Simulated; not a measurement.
Zinc-blende BN (R3m under the stress), PBE, rigid bands: Condition of this run: uniaxial stress along [111] of 9 GPa (compression positive) (the target of the relaxation). band gap 4.45 eV, N_c = 2.20e19 cm⁻³ and N_v = 3.01e19 cm⁻³ at 300 K, conductivity masses of 0.390 mₑ (electrons) and 0.669 mₑ (holes). Take k_BT = 0.02585 eV.

**Question.** A film of it is 8 nm thick. Estimate the confinement energies in an infinite well.

**Answer.** ħ²π²/(2m t²) = 0.376 eV·nm²/(m/mₑ × t²) gives 15.1 meV for electrons and 8.78 meV for holes, so the gap would widen to about 4.47 eV. Finite barriers and nonparabolic bands lower this, and with several valleys or bands the heaviest mass along the normal sets the lowest level, not this average.

**Question.** Find the intrinsic carrier density and the intrinsic Fermi level.

**Answer.** n_i = √(N_c N_v) exp(−E_g/2k_BT) = 2.57e19 × exp(−86.07) = 1.1e-18 cm⁻³. The level lies (k_BT/2) ln(N_v/N_c) = 4 meV from mid-gap (positive towards the conduction band). Each 0.1 eV added to the gap lowers n_i by a factor of 6.9.

**Question.** What thermal injection velocity √(2k_BT/πm) limits a ballistic channel?

**Answer.** 8.62e6 cm/s for electrons and 6.58e6 cm/s for holes, a ratio of √(m_h/m_e) = 1.31, for dilute carriers.

Rigid, parabolic bands with the computed gap; masses take one relaxation time for all states and are averaged over directions, though under this stress holes are much lighter along [111] than across it. Spin-orbit coupling is left out. Geometry: cell and atoms relaxed with PBEsol.
